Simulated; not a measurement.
# A computed series for ZnSiP2: point defects

Take an 8-atom supercell of ZnSiP2 in the chalcopyrite structure (space group I-42d, No. 122; a = 5.419 Å, c = 10.539 Å) at its relaxed geometry as the base.

One neutral defect a cell, atoms relaxed at fixed cell.

The values are results of PBE, no SOC, earlier PAW set, not measurements.

```tsv
case	pressure	largest displacement of a host atom from its site in the perfect cell
perfect supercell	0.0 GPa	–
P vacancy	…	…
Ni on a Zn site	-4.5 GPa	…
P on a Si site (antisite)	0.5 GPa	…
Ga on a P site, symmetric start	4.6 GPa	0.18 Å
Si vacancy	-3.0 GPa	2.71 Å
```

**Question.** Complete the table.

**Answer.** 
- P vacancy, pressure: -1.6 GPa
- P vacancy, largest displacement of a host atom from its site in the perfect cell: 0.43 Å
- Ni on a Zn site, largest displacement of a host atom from its site in the perfect cell: 0.14 Å
- P on a Si site (antisite), largest displacement of a host atom from its site in the perfect cell: 0.03 Å

Other magnetic orders, which the real material may have, were not ruled out. In so small a cell the defect repeats every few ångströms: this is an ordered compound, not a dilute defect. In the Si vacancy cell one Zn atom left its site for an interstitial position, so that row describes a reconstructed cell, not a simple vacancy. The mesh was chosen for an insulator and is coarse for the gapless case. Defects with a symmetric start kept the site's symmetry and may sit on a saddle; the others started slightly shaken. Seeded moments were not kept for P vacancy, Ni on a Zn site, P on a Si site (antisite) and Ga on a P site and more.
